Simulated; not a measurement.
Defect: O vacancy in Nb2O5 (C2/c), charge state +2. Computed with PBE, PAW (plane waves to 420 eV).

112-site cell at the relaxed PBE lattice, the Γ point alone, smearing 0.01 eV, spin-restricted, no finite-size correction. No zero-point or tunnelling terms. The charge state is imposed; whether it is stable for some Fermi level was not computed. Forms of the defect that were not tried may lie lower. The start lies 0.56 eV above the lowest site run (PBE).

Barriers: single points on a 2×2×2 k-point mesh shifted by half a step at the bands' geometries.

The step: a nearby O atom hops onto the vacant site; the atom moves 2.68 Å along (0.08, -0.49, 0.14) of the unit cell; the moving atom starts with neighbours Nb at 1.82, Nb at 2.10 Å and ends with Nb at 1.91, Nb at 2.27, Nb at 2.28 Å.

### Question
Give the migration barrier of this step at the level PBE, PAW.

### Answer
0.42 eV forward and 0.98 eV backward. At the saddle the moving atom has neighbours Nb at 1.77 Å. The saddle point's order was not checked.
